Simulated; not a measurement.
Br adatom on cubic ZrO2(111)

Surface: cubic ZrO2(111), 2x2 cell, 3 O-Zr-O trilayers, lowest trilayer fixed; cell 7.2 x 7.2 Å at 60°; about 8 Å thick over its heavy atoms, 12 atoms held. Computed with PBE-D3(BJ) (plane waves to 420 eV, PAW). k mesh 2 x 2 x 1. Some slab states, those with an expected open shell, are spin-polarised and the others are not. No spin-orbit coupling. Results hold for this slab, coverage and mesh. Energies are static: no zero-point or thermal part. Relaxed states are local minima reached from one prepared geometry each.

| first placed at | ended nearest | nearest Zr (Å) | energy over the lowest (eV) |
|---|---|---|---|
| off-top between OZr | off-top between OZr | Zr 2.75 | 0.00 |
| above O of a lower layer | off-top between OZr | Zr 2.89 | 0.39 |

At its lowest site the atom's closest neighbour is a raised surface O, nearer than the Zr. There it is bound by 1.29 eV against the free, spin-polarised atom. The sites were relaxed but not tested for imaginary modes.

The cubic phase is not the stable one at low temperature (that is monoclinic); the slab is cut from it, its cell and bottom layer are held, and the free layers may rumple.
